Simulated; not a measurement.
Starting geometry of a relaxation of a model of amorphous Ca$_{24}$Al$_{28}$O$_{64}$, as a machine-learned potential (CHGNet) left it. It is a model cell: composition and starting density were chosen by hand, and all elements were melted together.

```xyz
116
Lattice="11.5842 0.0000 0.0000 0.0000 11.5842 0.0000 0.0000 0.0000 11.5842" Properties=species:S:1:pos:R:3 pbc="T T T"
Ca     6.6638     4.5001     4.8660
Ca     4.4105     9.9963     3.3821
Ca     7.9042     8.1242     8.9534
Ca     7.3238     7.3440     2.8781
Ca     9.0142     3.3593    10.6920
Ca     9.1571     0.8341     8.5418
Ca     3.3191     4.1645     9.9550
Ca     5.3454     6.4040     6.8878
Ca     8.7587     2.1910     5.8036
Ca    10.5355     0.6522     0.8245
Ca     0.7006     5.9263     1.7857
Ca    10.1987     9.0394     3.3244
Ca     0.3746     3.6081     7.1543
Ca     6.6659     9.2085     5.6087
Ca     4.2274     7.3341     0.9569
Ca     1.5966    10.2947     7.4549
Ca     0.9012     7.3503     5.1173
Ca     1.4356    11.4468     3.0297
Ca     5.2534     1.6959     3.3087
Ca    11.2258     7.2487     8.5174
Ca     2.3545     3.9581     3.9582
Ca     3.0714    11.0180    11.1789
Ca     6.1671     1.5409    11.5272
Ca     7.9969    11.4394     3.5130
Al     5.6519     0.9667     6.1868
Al    10.2139     9.9655     6.9312
Al     8.7343     4.6419     7.4378
Al     5.1623     4.4081     1.6043
Al    11.0953     2.8597     3.1426
Al     8.8667     7.2238     6.1209
Al     2.3270     2.8413     1.1695
Al     3.9665     3.6574     6.5083
Al     9.3914     6.3783    11.5203
Al     6.3258     5.2729    10.4232
Al     2.7016     1.0368     5.5304
Al     6.3016     2.9759     8.2215
Al     1.2084     1.6318    10.1507
Al     6.0686    10.6268     9.3126
Al     2.0063     7.8611    10.4994
Al     9.7887     5.2615     4.2477
Al     8.2369    10.9423    10.8641
Al     6.5661    10.1124     1.2134
Al    11.4973    10.4202     9.9636
Al     0.3540     4.0375    10.8142
Al     1.3198     8.9689     1.7465
Al     9.7937     8.9418     0.3745
Al    11.0440     0.4742     5.0001
Al     4.6207     7.9895     9.0857
Al     2.3823     6.2346     7.8920
Al     8.0997     3.3021     2.5511
Al     4.1105     6.4179     4.0351
Al     3.7514     1.0569     8.4004
O      6.9364     1.4900     7.4010
O      8.3648    10.0551     0.9926
O      0.8091     0.0073    10.9160
O      3.4841     7.6372     7.7607
O      9.6826     2.6289     2.0498
O      1.8114     6.3611     9.5960
O      5.8404     6.6234     9.3040
O      2.6857    10.1125     1.6481
O      4.7665     0.2127     9.5386
O      6.5818     3.2938     1.5407
O      6.1595    11.3795     5.0101
O     10.9236     2.2420     4.8310
O     10.6844     5.1771    11.3166
O      6.9441     4.3464     7.2595
O      2.0716     0.7826     8.7575
O      9.1567     6.3559     7.7156
O      4.9334     5.1891    11.5813
O      8.3493     4.9714     3.2024
O      7.9363     5.5092    11.0789
O      9.7289    11.5216     6.0943
O     10.6479    11.4322     3.3886
O      9.2999     4.4237     5.7488
O      9.6842     7.7973    10.4474
O      2.4278     2.7967     5.9816
O      4.3415     5.0493     5.2447
O      1.7970     7.5938     0.6741
O      7.9981     9.2547     3.8296
O      0.9151     5.8711     6.9893
O     11.5817     8.8563     6.6817
O      1.2235     3.4109     9.3455
O      9.4492     3.2396     8.2654
O      4.4916     2.6757     8.1570
O      6.1129     0.0241     2.0312
O      9.4028     7.4252     1.4033
O      7.2357     6.8019     5.5803
O      3.3520     0.6017     3.9564
O      3.5501     4.9264     7.7498
O     11.2850     9.4879     1.2080
O     11.2727     4.6258     3.4566
O      1.6656     4.3339     0.4256
O      8.3718     1.1374    10.9270
O      0.9605     8.8313     3.4611
O      1.1045     2.3171     2.4204
O      8.7829     8.8761     6.8624
O      0.9647     9.0287     9.6673
O     11.2453     2.3955    11.0117
O      1.1374     0.1383     5.5765
O      6.4967     3.5175     9.9072
O      4.6844     7.9851     4.6161
O      9.9585    10.4343    10.7982
O      5.1486     2.5848     5.5418
O     10.9370    10.8681     8.3403
O      3.6983     8.4736    10.5181
O      3.9426     0.3979     6.7405
O      6.3495    10.6101    11.1002
O      7.5471     2.3499     3.9501
O      5.2536     5.8111     2.7203
O      2.6874     1.9006    11.2924
O      5.7291     9.1738     8.3805
O      5.6941     8.7364     1.7853
O      3.7945     3.3292     2.1132
O     10.0531     6.9529     4.7779
O      7.8501    10.6408     9.0997
O      2.4316     6.1403     3.4901
```

Computed with PBE, scalar-relativistic without spin-orbit coupling (plane waves to 420 eV, PAW). Sampling: one k-point at (1/4, 1/4, 1/4); Fermi-Dirac width 0.1 eV; no spin polarisation. The cell may change its volume and shape.

Cut-offs for bonds: Ca-Ca 3.87 Å, Ca-Al 3.27 Å, Ca-O 3.12 Å, Al-Al 2.66 Å, Al-O 2.20 Å, O-O 1.58 Å. Two cations that share two anions don't count as bonded, nor two that share one unless they lie closer than Ca-Ca 3.77 Å, Ca-Al 3.18 Å, Al-Al 2.59 Å.

Problem. What does the relaxation do?

Solution. The energy falls by 19 meV/atom in 42 steps, and the largest force component goes from 0.39 to 0.029 eV/Å. The calculation finished and met its thresholds. The volume changes by +1.0 %, to 1570.7 Å³ (the energy change holds a step of up to some meV/atom where a fresh plane-wave basis is taken at the new cell). Stress components of up to 0.1 GPa stay. Mean coordination at one set of cut-offs (metal atoms count anions alone where O, N, F or Cl are present): Ca 6.29 to 6.08, Al 4.14 to 4.18, O 4.17 to 4.11.

Problem. Which 12 atoms move most, and how (Å, apart from the cell's own change and a common shift)?

Solution. 
| atom | dx | dy | dz |
|---|---|---|---|
| O83 | -1.08 | 0.04 | 0.67 |
| O94 | -0.30 | -0.85 | -0.38 |
| Ca20 | -0.11 | -0.68 | 0.43 |
| O81 | 0.07 | 0.40 | -0.67 |
| O67 | -0.10 | 0.45 | -0.46 |
| O55 | 0.25 | -0.09 | -0.59 |
| O100 | -0.55 | 0.10 | 0.14 |
| O110 | 0.23 | 0.14 | -0.41 |
| Ca13 | 0.45 | -0.12 | 0.14 |
| O97 | -0.35 | -0.30 | -0.02 |
| O109 | 0.28 | -0.15 | 0.25 |
| Ca18 | 0.24 | 0.25 | -0.21 |
